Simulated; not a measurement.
**Sn, response to strain**

Base system: Sn (space group I4_1/amd, No. 141; relaxed with 0.1 eV smearing).

```xyz
2
Lattice="-2.9748 2.9748 1.6068 2.9748 -2.9748 1.6068 2.9748 2.9748 -1.6068" Properties=species:S:1:pos:R:3 pbc="T T T"
Sn     0.0000     2.9748     0.8034
Sn     0.0000     0.0000     0.0000
```

Cartesian axes are those of the cell as printed.

Strains are applied to the cell and any free atomic positions relax; under biaxial strain the out-of-plane vector relaxes too; under stress the whole cell relaxes.

The values are results of an electronic-structure code, PBE, PAW, cutoff 420 eV, no spin-orbit coupling, earlier PAW set, not measurements.

Notes on the quantities. pressure: mean of the normal stresses, compression positive; energy relative to the base: free energy F.

```json
[
 {"variant": "base", "pressure": "0.0 GPa", "energy relative to the base": "0 meV/atom", "shortest interatomic distance": "3.081 Å"},
 {"variant": "biaxial strain −4.86 %, plane normal [001], relaxed out of plane", "pressure": "…", "energy relative to the base": "…", "shortest interatomic distance": "…"},
 {"variant": "biaxial strain −0.69 %, plane normal [001], relaxed out of plane", "pressure": "0.5 GPa", "energy relative to the base": "+0.8 meV/atom", "shortest interatomic distance": "3.062 Å"},
 {"variant": "biaxial strain −0.45 %, plane normal [001], relaxed out of plane", "pressure": "0.4 GPa", "energy relative to the base": "+0.3 meV/atom", "shortest interatomic distance": "3.069 Å"},
 {"variant": "biaxial strain +1.04 %, plane normal [001], relaxed out of plane", "pressure": "-0.5 GPa", "energy relative to the base": "+1.8 meV/atom", "shortest interatomic distance": "3.109 Å"},
 {"variant": "uniaxial strain ε_yy = −2.88 %", "pressure": "1.5 GPa", "energy relative to the base": "+4.3 meV/atom", "shortest interatomic distance": "3.036 Å"},
 {"variant": "uniaxial strain ε_yy = −0.83 %", "pressure": "0.4 GPa", "energy relative to the base": "+0.4 meV/atom", "shortest interatomic distance": "3.067 Å"},
 {"variant": "uniaxial strain ε_zz = +2.94 %", "pressure": "-1.2 GPa", "energy relative to the base": "+5.6 meV/atom", "shortest interatomic distance": "3.088 Å"},
 {"variant": "tensor shear ε_xz = −0.96 %", "pressure": "0.0 GPa", "energy relative to the base": "+0.6 meV/atom", "shortest interatomic distance": "3.078 Å"},
 {"variant": "uniaxial stress, 2 GPa compression along z", "pressure": "–", "energy relative to the base": "+4.0 meV/atom", "shortest interatomic distance": "3.093 Å"}
]
```

### Question
What belongs in the blanks?

### Answer

- biaxial strain −4.86 %, plane normal [001], relaxed out of plane, pressure: 3.5 GPa
- biaxial strain −4.86 %, plane normal [001], relaxed out of plane, energy relative to the base: +44 meV/atom
- biaxial strain −4.86 %, plane normal [001], relaxed out of plane, shortest interatomic distance: 2.953 Å

A biaxial case was relaxed in a doubled cell and then solved in the primitive one. Beyond what the load breaks, stability against distortions was not tested.
